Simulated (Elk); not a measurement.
Input and output of a self-consistent single point for BAs (F-43m, 2 atoms in the cell) (Elk).

Method: PBEsol, all-electron FP-LAPW, Elk's shipped species files, default APW+lo basis (Elk).

```xyz
2
Lattice="0.0000 2.3900 2.3900 2.3900 0.0000 2.3900 2.3900 2.3900 0.0000" Properties=species:S:1:pos:R:3 pbc="T T T"
B      0.0000     0.0000     0.0000
As     1.1950     1.1950     1.1950
```

Reference input (self-consistent single point, DFT, PBE, all-electron FP-LAPW, Elk's shipped species files, default APW+lo basis): xctype = 20; swidth = 0.00183747 Ha; ngridk = 8 8 8; maxscl = 100. This run's input differs from it in these lines:

```diff
@@ -4,3 +4,3 @@
 xctype
-  20
+  22
```

Log, with long lists cut:

```
│ Self-consistent loop started │
│ Loop number : 1 │
 total energy                :     -2285.48872225
│ Loop number : 2 │
 total energy                :     -2285.53860516
RMS change in Kohn-Sham potential (target) :    5.660386461     (  0.1000000000E-05)
Absolute change in total energy (target)   :   0.4988290645E-01 (  0.1000000000E-03)
│ Loop number : 3 │
 total energy                :     -2284.93969549
RMS change in Kohn-Sham potential (target) :    4.595918979     (  0.1000000000E-05)
Absolute change in total energy (target)   :   0.5864389445     (  0.1000000000E-03)
│ Loop number : 4 │
   [... lines left out ...]
Absolute change in total energy (target)   :   0.7205947213E-04 (  0.1000000000E-03)
│ Loop number : 13 │
 total energy                :     -2284.29859971
RMS change in Kohn-Sham potential (target) :   0.3323405043E-05 (  0.1000000000E-05)
Absolute change in total energy (target)   :   0.4332345998E-04 (  0.1000000000E-03)
│ Loop number : 14 │
 total energy                :     -2284.29862068
RMS change in Kohn-Sham potential (target) :   0.3929812708E-06 (  0.1000000000E-05)
Absolute change in total energy (target)   :   0.3180186559E-04 (  0.1000000000E-03)
Convergence targets achieved

│ Loop number : 15 │

Energies :
 Fermi                       :     0.307295241669
 total energy                :     -2284.29862000

Density of states at Fermi energy :   0.2920433129E-03
 (states/Hartree/unit cell)

Estimated indirect band gap :   0.4055866651E-01
 from k-point      1 to k-point     22
Estimated direct band gap   :   0.1191181895
 at k-point      1

Charges :
 core                        :    20.00000000
 valence                     :    18.00000000
 interstitial                :    3.244108019
 muffin-tins (core leakage)
  species :    1 (B)
   atom    1                 :    3.608408539     (  0.1915621057E-03)
  species :    2 (As)
   atom    1                 :    31.14748344     (  0.4751158412E-03)
 total in muffin-tins        :    34.75589198
 total calculated charge     :    37.98968143
 total charge                :    38.00000000
 error                       :   0.1031857450E-01

│ Self-consistent loop stopped │
```

The run converged in 15 iterations. The count includes the last loop, which Elk runs after its targets are met. Against the reference run the gap on the mesh goes from 1.203 to 1.104 eV.

The starting cell has typed, rounded lattice constants, without a prior relaxation at this level. Values depend on the basis (sphere radii, cutoffs, local orbitals), which need not be converged.
